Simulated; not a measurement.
Consider a (111) superlattice of 8 double layers of GaSb and 7 of InSb (both in the zinc blende type), in-plane lattice that of InSb; the cell holds Ga8Sb15In7.

These are PBE (plane waves to 420 eV, PAW) values and carry that method's errors. No spin–orbit coupling; with elements this heavy it can move edges by tenths of an eV. Its k-point mesh 9×9×1, Fermi–Dirac width 0.01 eV.

Problem. Predict its period and gap.

Solution. 
- period: 54.69 Å
- in-plane lattice vector: 4.692 Å
- strain of bulk GaSb held on this lattice, in plane and along the normal: +6.79 %, then -2.77 %
- PBE gap of the superlattice over the mesh and listed points off it: closed, bands overlapping by 0.1 eV
- slope of the mean potential energy in GaSb: -0.4 MV/cm × e
- slope of the mean potential energy in InSb: +0.6 MV/cm × e
